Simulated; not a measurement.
Reference: GeTe (R3m), r2SCAN with spin-orbit coupling, rigid bands (plane waves, PAW); axes and stresses refer to this cell.

```
GeTe
1.0
    2.09361     1.20875     3.69134
   -2.09361     1.20875     3.69134
    0.00000    -2.41749     3.69134
Ge Te
1 1
Direct
  0.99213   0.99213   0.99213
  0.52888   0.52888   0.52888
```

hole mass along z: 0.29 mₑ
hole conductivity mass: 0.22 mₑ
electron mass along z: 0.109 mₑ

### Question
Change: hydrostatic pressure 2 GPa. What happens to hole mass along z, hole conductivity mass, electron mass along z?

### Answer
hole mass along z decreases to 0.22 mₑ; hole conductivity mass shrinks to 0.180 mₑ; electron mass along z shrinks to 0.078 mₑ.

Masses are for dilute carriers at 300 K, harmonic means over directions unless an axis is named. Stresses and pressures are the targets of the relaxation.  The structure type is held under load, also where the real crystal would transform.
